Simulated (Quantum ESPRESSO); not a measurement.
Worked example: self-consistent single point of LaAl3Au (I4mm, 5 atoms in the cell) in Quantum ESPRESSO

Method of the run: PBEsol, GBRV 1.5 ultrasoft (PBESOL) pseudopotentials (plane waves; Quantum ESPRESSO).

This input was run:

```fortran
&control
  calculation = 'scf',
  prefix = 'run',
  outdir = './work',
  pseudo_dir = './',
  verbosity = 'high',
  tprnfor = .true.,
  tstress = .true.,
/
&system
  ibrav = 0,
  nat = 5,
  ntyp = 3,
  ecutwfc = 40,
  ecutrho = 320,
  occupations = 'smearing',
  smearing = 'fermi-dirac',
  degauss = 0.0073499,
/
&electrons
  conv_thr = 1.0d-9,
/
ATOMIC_SPECIES
La   138.9055  la_pbesol_v1.uspp.F.UPF
Al    26.9815  al_pbesol_v1.uspp.F.UPF
Au   196.9666  au_pbesol_v1.uspp.F.UPF
ATOMIC_POSITIONS crystal
La    0.989080000    0.989080000    0.000000000
Al    0.398350000    0.398350000    0.000000000
Al    0.250270000    0.750270000    0.500000000
Al    0.750270000    0.250270000    0.500000000
Au    0.628020000    0.628020000    0.000000000
K_POINTS automatic
9 9 9  0 0 0
CELL_PARAMETERS angstrom
  -2.199561000     2.199561000     5.506296000
   2.199561000    -2.199561000     5.506296000
   2.199561000     2.199561000    -5.506296000
```

Output (repeated stretches shortened):

```
     Message from routine setup:
     using ibrav=0 with symmetry is DISCOURAGED, use correct ibrav instead
     G-vector sticks info
     --------------------
     sticks:   dense  smooth     PW     G-vecs:    dense   smooth      PW
     Sum        3115    1551    483                69519    24557    4263

     bravais-lattice index     =            0
     lattice parameter (alat)  =      11.9510  a.u.
     unit-cell volume          =     719.0981 (a.u.)^3
     number of atoms/cell      =            5
     number of atomic types    =            3
     number of electrons       =        31.00
     number of Kohn-Sham states=           20
     kinetic-energy cutoff     =      40.0000  Ry
     charge density cutoff     =     320.0000  Ry
     scf convergence threshold =      1.0E-09
     mixing beta               =       0.7000
     number of iterations used =            8  plain     mixing
     Exchange-correlation= SLA  PW   PSX  PSC
                           (   1   4  10   8   0   0   0)

     crystal axes: (cart. coord. in units of alat)
               a(1) = (  -0.347801   0.347801   0.870672 )
               a(2) = (   0.347801  -0.347801   0.870672 )
               a(3) = (   0.347801   0.347801  -0.870672 )

     reciprocal axes: (cart. coord. in units 2 pi/alat)
               b(1) = (  0.000000  1.437604  0.574269 )
               b(2) = (  1.437604  0.000000  0.574269 )
               b(3) = (  1.437604  1.437604  0.000000 )

     ./la_pbesol_v1.uspp.F.UPF
     Pseudo is Ultrasoft + core correction, Zval = 11.0
     Using radial grid of  995 points,  8 beta functions with:
     Q(r) pseudized with  8 coefficients,  rinner =    1.700   1.700   1.700
                                                       1.700   1.700   1.700
                                                       1.700

     ./al_pbesol_v1.uspp.F.UPF
     Pseudo is Ultrasoft + core correction, Zval =  3.0
   [... lines left out ...]
         5        Au     tau(   5) = (   0.0000000   0.0000000   1.0935983  )

   Crystallographic axes

     site n.     atom                  positions (cryst. coord.)
         1        La     tau(   1) = (  0.9890800  0.9890800  0.0000000  )
         2        Al     tau(   2) = (  0.3983500  0.3983500  0.0000000  )
         3        Al     tau(   3) = (  0.2502700  0.7502700  0.5000000  )
         4        Al     tau(   4) = (  0.7502700  0.2502700  0.5000000  )
         5        Au     tau(   5) = (  0.6280200  0.6280200  0.0000000  )

     number of k points=    75  Fermi-Dirac smearing, width (Ry)=  0.0073
                       cart. coord. in units 2pi/alat
        k(    1) = (   0.0000000   0.0000000   0.0000000), wk =   0.0027435
        k(    2) = (   0.1597337   0.1597337   0.0000000), wk =   0.0109739
        k(    3) = (   0.3194675   0.3194675   0.0000000), wk =   0.0109739
   [... 72 lines left out ...]

     Dense  grid:    69519 G-vectors     FFT dimensions: (  72,  72,  72)

     Smooth grid:    24557 G-vectors     FFT dimensions: (  50,  50,  50)

     Initial potential from superposition of free atoms

     starting charge      30.9634, renormalised to      31.0000

     negative rho (up, down):  7.624E-02 0.000E+00
     Self-consistent Calculation

     iteration #  1     ecut=    40.00 Ry     beta= 0.70
     Davidson diagonalization with overlap

---- Real-time Memory Report at c_bands before calling an iterative solver
           685 MiB given to the printing process from OS
           140 MiB allocation reported by mallinfo(arena+hblkhd)
------------------
     ethr =  1.00E-02,  avg # of iterations =  2.0

     negative rho (up, down):  4.901E-02 0.000E+00

     total energy              =    -236.60871865 Ry
     estimated scf accuracy    <       0.86082606 Ry

     iteration #  2     ecut=    40.00 Ry     beta= 0.70
     Davidson diagonalization with overlap

---- Real-time Memory Report at c_bands before calling an iterative solver
           778 MiB given to the printing process from OS
           192 MiB allocation reported by mallinfo(arena+hblkhd)
------------------
     ethr =  2.78E-03,  avg # of iterations =  5.6

     negative rho (up, down):  5.362E-02 0.000E+00

     total energy              =    -236.84132009 Ry
   [... lines left out ...]
     estimated scf accuracy    <       0.09985097 Ry

   [... 7 blocks of this kind left out ...]

     iteration # 11     ecut=    40.00 Ry     beta= 0.70
     Davidson diagonalization with overlap

---- Real-time Memory Report at c_bands before calling an iterative solver
           785 MiB given to the printing process from OS
           198 MiB allocation reported by mallinfo(arena+hblkhd)
------------------
     ethr =  1.26E-10,  avg # of iterations =  6.0

     negative rho (up, down):  5.775E-02 0.000E+00

     total energy              =    -237.17457621 Ry
     estimated scf accuracy    <       0.00000008 Ry

     iteration # 12     ecut=    40.00 Ry     beta= 0.70
     Davidson diagonalization with overlap

---- Real-time Memory Report at c_bands before calling an iterative solver
           785 MiB given to the printing process from OS
           198 MiB allocation reported by mallinfo(arena+hblkhd)
------------------
     ethr =  1.26E-10,  avg # of iterations =  4.2

     negative rho (up, down):  5.775E-02 0.000E+00
     End of self-consistent calculation

          k = 0.0000 0.0000 0.0000 (  3065 PWs)   bands (ev):

   -22.9470  -6.7116  -6.5253  -6.5253   0.5799   3.8132   3.9073   4.2339
     4.2339   4.7261   6.0604   6.2765   8.2799   8.2799   8.4017  10.9476
    10.9476  10.9954  11.4339  11.8456

     occupation numbers
     1.0000   1.0000   1.0000   1.0000   1.0000   1.0000   1.0000   1.0000
     1.0000   1.0000   1.0000   1.0000   1.0000   1.0000   1.0000   0.0000
     0.0000   0.0000   0.0000   0.0000

          k = 0.1597 0.1597 0.0000 (  3056 PWs)   bands (ev):

   -22.9446  -6.7042  -6.5561  -6.5479   0.7942   3.8111   3.9281   4.1689
     4.2248   4.7020   5.9378   6.4007   7.4165   8.5223   9.0873   9.9024
    10.7273  11.4831  11.5637  11.8283

     occupation numbers
     1.0000   1.0000   1.0000   1.0000   1.0000   1.0000   1.0000   1.0000
     1.0000   1.0000   1.0000   1.0000   1.0000   1.0000   0.9985   0.1588
     0.0000   0.0000   0.0000   0.0000

   [... 73 blocks of this kind left out ...]

     the Fermi energy is     9.7357 ev

!    total energy              =    -237.17457623 Ry
     estimated scf accuracy    <          1.7E-10 Ry
     smearing contrib. (-TS)   =      -0.00321348 Ry
     internal energy E=F+TS    =    -237.17136275 Ry

     The total energy is F=E-TS. E is the sum of the following terms:
     one-electron contribution =     -15.54796206 Ry
     hartree contribution      =      28.05127462 Ry
     xc contribution           =    -123.45973832 Ry
     ewald contribution        =    -126.21493698 Ry

     convergence has been achieved in  12 iterations

     negative rho (up, down):  5.775E-02 0.000E+00

     Forces acting on atoms (cartesian axes, Ry/au):

     atom    1 type  1   force =     0.00000000   -0.00000000    0.00151794
     atom    2 type  2   force =     0.00000000    0.00000000    0.00363238
     atom    3 type  2   force =     0.00000000    0.00000000   -0.00286147
     atom    4 type  2   force =     0.00000000    0.00000000   -0.00286147
     atom    5 type  3   force =     0.00000000    0.00000000    0.00057263

     Total force =     0.005675     Total SCF correction =     0.000027

     negative rho (up, down):  5.775E-02 0.000E+00
          total   stress  (Ry/bohr**3)                   (kbar)     P=      -36.90
  -0.00023936   0.00000000   0.00000000          -35.21        0.00        0.00
  -0.00000000  -0.00023936   0.00000000           -0.00      -35.21        0.00
   0.00000000   0.00000000  -0.00027385            0.00        0.00      -40.28

   JOB DONE.
```

The run converged in 12 iterations.

The starting cell comes from a database of computed structures (which also holds hypothetical and non-ambient phases and stackings), without a prior relaxation at this level. Its lattice was rescaled by a random factor within 2.5 % of one. With a pressure of about -4 GPa the cell is away from its equilibrium volume at this level.

Cost on one core of a shared machine: roughly 8 min.
